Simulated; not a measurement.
The starting structures come from a database of crystals and need not be the phases stable at ambient conditions.

 Where the default PAW files enter, the runs use the earlier of the program's two default sets.

Crystal: MoS2 (P-6m2, not sure to be the ambient phase, 3 atoms a cell, 19.2 Å³ an atom, 2 GPa at this level); planes in its conventional cell.

The numbers are results of r2SCAN (plane waves, PAW), not measurements.

No gap correction and no spin-orbit coupling; mid-gap values are interpolated between computed energies. κ is the smallest found on a coarse mesh of wavevectors along the plane (10×6 for (100), 12×12 for (001), 10×4 for (101)); a finer mesh can find slower decay, so small differences between planes may come from the mesh.

```
plane  area of the cell (Å²)  mid-gap κ (1/Å)  largest κ in the gap (1/Å)
-----  ---------------------  ---------------  --------------------------
(100)                   21.1             0.21                        0.22
(001)                    8.6              ___                         ___
(101)                   22.6              ___                         ___
```

Q: The slowest decay depends on the direction. Supply the withheld values.

A: 
- (001), mid-gap κ (1/Å): 0.27
- (001), largest κ in the gap (1/Å): 0.28
- (101), mid-gap κ (1/Å): 0.23
- (101), largest κ in the gap (1/Å): 0.23
